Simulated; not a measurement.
Subject: the energy of the reaction between neutral defects in H21C20 (Fm-3). Reaction: cell B + Li (bcc) → cell A. The sign is products less reactants.

Cell A: the primitive cell of H21C20 (Fm-3), a C20H20 cage around one more H, with Li in place of that central H (20 C at 2.18 Å), so that every cage of the crystal holds a Li; the host is a structure built by hand that this text hasn't matched to a measured one; an odd number of electrons; spin state with PBE: no moments, k-point mesh 4×4×4.
```xyz
41
Lattice="7.4668 0.0000 0.0000 3.7334 6.4664 0.0000 3.7334 2.1555 6.0966" Properties=species:S:1:pos:R:3 pbc="T T T"
C      1.7800     1.0277     0.7267
C     11.2002     6.4664     2.1801
C     11.2002     4.2109     5.3699
C      5.6868     1.0277     0.7267
C      9.2468     7.5942     5.3699
C      3.7334     4.4110     0.7267
C      3.7334     2.1555     3.9165
C     13.1535     7.5942     5.3699
C      5.7259     2.6703     5.3686
C     10.3085     5.3161     1.6269
C      4.6250     3.3058     4.4697
C      9.2077     5.9516     0.7280
C      8.0172     1.9829     0.7280
C      8.0172     7.2745     4.4697
C      6.9164     1.3474     1.6269
C      6.9164     6.6390     5.3686
C      5.1755     6.2694     1.6269
C      9.7581     3.6236     5.3686
C      5.1755     4.9983     0.7280
C      9.7581     2.3525     4.4697
H      2.6814     1.5481     1.0947
H     11.2002     6.4664     3.2840
H     11.2002     5.2517     5.0019
H      4.7854     1.5481     1.0947
H     10.1482     7.0738     5.0019
H      3.7334     3.3702     1.0947
H      3.7334     2.1555     2.8126
H     12.2522     7.0738     5.0019
H      6.7250     2.9416     4.9849
H      9.8386     4.7392     2.4426
H      5.0950     3.8827     3.6540
H      8.2086     5.6803     1.1117
H      8.2818     2.9839     1.1117
H      8.2818     6.5791     3.6540
H      6.6518     2.0428     2.4426
H      6.6518     5.6380     4.9849
H      5.9100     6.1509     2.4426
H      9.0236     4.3532     4.9849
H      5.9100     4.2687     1.1117
H      9.0236     2.4710     3.6540
Li     0.0000     0.0000     0.0000
```

Cell B: the same primitive cell with the central H site empty amid 20 C, so that every cage is empty and the crystal is plain C20H20 (dodecahedrane) on the host's lattice; the host is a structure built by hand that this text hasn't matched to a measured one; spin state with PBE: run without spin, k-point mesh 4×4×4.
```xyz
40
Lattice="7.4668 0.0000 0.0000 3.7334 6.4664 0.0000 3.7334 2.1555 6.0966" Properties=species:S:1:pos:R:3 pbc="T T T"
C      1.7703     1.0221     0.7227
C     11.2002     6.4664     2.1681
C     11.2002     4.1996     5.3739
C      5.6965     1.0221     0.7227
C      9.2370     7.5998     5.3739
C      3.7334     4.4223     0.7227
C      3.7334     2.1555     3.9285
C     13.1633     7.5998     5.3739
C      5.7162     2.6675     5.3725
C     10.3133     5.3216     1.6190
C      4.6202     3.3003     4.4776
C      9.2173     5.9544     0.7241
C      8.0148     1.9732     0.7241
C      8.0148     7.2815     4.4776
C      6.9188     1.3404     1.6190
C      6.9188     6.6487     5.3725
C      5.1682     6.2708     1.6190
C      9.7653     3.6167     5.3725
C      5.1682     5.0052     0.7241
C      9.7653     2.3511     4.4776
H      2.6648     1.5385     1.0879
H     11.2002     6.4664     3.2637
H     11.2002     5.2325     5.0087
H      4.8020     1.5385     1.0879
H     10.1315     7.0834     5.0087
H      3.7334     3.3894     1.0879
H      3.7334     2.1555     2.8329
H     12.2688     7.0834     5.0087
H      6.7202     2.9237     5.0102
H      9.8696     4.7420     2.4387
H      5.0639     3.8799     3.6579
H      8.2134     5.6982     1.0864
H      8.2949     2.9708     1.0864
H      8.2949     6.6074     3.6579
H      6.6386     2.0145     2.4387
H      6.6386     5.6511     5.0102
H      5.8921     6.1764     2.4387
H      9.0415     4.3580     5.0102
H      5.8921     4.2639     1.0864
H      9.0415     2.4455     3.6579
```

Reference: Li (bcc, Im-3m), 1 atom in the cell, k-point mesh 24×24×24 on the run's own vectors. Conventional cell: a = b = c = 3.3220 Å, α = β = γ = 90.00°.

Plane-wave PAW calculations with the program, its PAW set soft_1, cutoff 420 eV, 500 eV for r2SCAN. The structures are at rest with PBE+D3(BJ), within the held lattices; other levels are single points on them. Neutral cells; Fermi-Dirac smearing of at most 0.10 eV in the solids, energies taken to zero width. The lattices are those relaxed with PBE+D3(BJ), so at other levels the solids can be strained, which adds to the spread. Larger cells are relaxed from a start prepared with the learned potential CHGNet, on a coarser mesh till forces fall under 0.03 eV/Å, which some starts already meet. A dispersion term (D3(BJ), or D4 for r2SCAN) was computed beside these levels and is taken off wherever the name lacks it. Space groups of crystals are read within 0.01 Å. Static lattices, no vibrational contributions. The structures are the rest points that the relaxations reached, not proven lowest. Values are for these cells, with every cage changed alike, not for a lone defect. Cell A has symmetry Fm-3 within 0.02 Å and got no random move, so less symmetric positions, which may lie lower, weren't tried. Cell B has symmetry Fm-3 within 0.02 Å and got no random move, so less symmetric positions, which may lie lower, weren't tried.

**Question.** Predict the value from PBE+D3(BJ).

**Answer.** 2.93 eV, for cell B + Li (bcc) → cell A.

**Question.** List the value at the remaining levels and say how far they part.

**Answer.** 
```csv
Level,value (eV),less PBE+D3(BJ)
PBE,3.10,0.17
r2SCAN,3.12,0.19
```

The levels shown span 0.19 eV, from PBE+D3(BJ) (2.93) to r2SCAN (3.12).
